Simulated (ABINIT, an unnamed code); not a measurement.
An ABINIT input for a self-consistent single point of SrNiF₆ (R-3m, 8 atoms in the cell) (DFT, PBEsol, plane waves, norm-conserving pseudopotentials (PseudoDojo nc-sr-04 PBEsol standard)):

```
# SrNiF6, PseudoDojo nc-sr-04 PBEsol standard
pp_dirpath "./"
pseudos "Sr.upf, Ni.upf, F.upf"
acell 4.7595071439 4.7595071439 4.7595071439 Angstrom
rprim
         0.7628913877    0.4404555178    0.4732818054
        -0.7628913877    0.4404555178    0.4732818054
        -0.0000000000   -0.8809111264    0.4732817210
natom 8
ntypat 3
znucl 38 28 9
typat 1 2 3 3 3 3 3 3
xred
         0.5000000000    0.5000000000    0.5000000000
         0.0000000000    0.0000000000    0.0000000000
         0.7221000000    0.7221000000    0.0679500000
         0.2779000000    0.2779000000    0.9320500000
         0.0679500000    0.7221000000    0.7221000000
         0.9320500000    0.2779000000    0.2779000000
         0.7221000000    0.0679500000    0.7221000000
         0.2779000000    0.9320500000    0.2779000000
ecut 49
occopt 1
nband 38
kptopt 1
ngkpt 5 5 5
nshiftk 1
shiftk 0 0 0
nstep 60
toldfe 1.0e-09
diemac 6
prtwf 0
prtden 0
enunit 1
```

Task: Write the same calculation as an input for the unnamed code.

Result: One input that does it (others would too):

Unnamed-code input:
```yaml
# SrNiF6
crystal:
  lattice:
    - [3.630987, 2.096351, 2.252588]
    - [-3.630987, 2.096351, 2.252588]
    - [0.000000, -4.192703, 2.252588]
  atoms:
    - { symbol: Sr, position: [0.500000, 0.500000, 0.500000] }
    - { symbol: Ni, position: [0.000000, 0.000000, 0.000000] }
    - { symbol: F, position: [0.722100, 0.722100, 0.067950] }
    - { symbol: F, position: [0.277900, 0.277900, 0.932050] }
    - { symbol: F, position: [0.067950, 0.722100, 0.722100] }
    - { symbol: F, position: [0.932050, 0.277900, 0.277900] }
    - { symbol: F, position: [0.722100, 0.067950, 0.722100] }
    - { symbol: F, position: [0.277900, 0.932050, 0.277900] }
basis:
  ecutwfc: 420.0 eV
kpoints:
  mp_grid: { grid: [5, 5, 5] }
hamiltonian:
  xc: pbesol
  pseudopotentials: { paw: { folder: ./paw }, kind: paw }
scf:
  occupations: { method: fixed }
output:
  forces: true
  eigenvalues: true
  stress: true
```

Basis settings and potentials, where a program has them, do not carry over. This input uses DFT, PBEsol, plane waves, PAW files made with PBE.

The starting cell comes from a database of computed structures (which also holds hypothetical and non-ambient phases and stackings), without a prior relaxation at this level. Its lattice was rescaled by a random factor within 2.5 % of one.
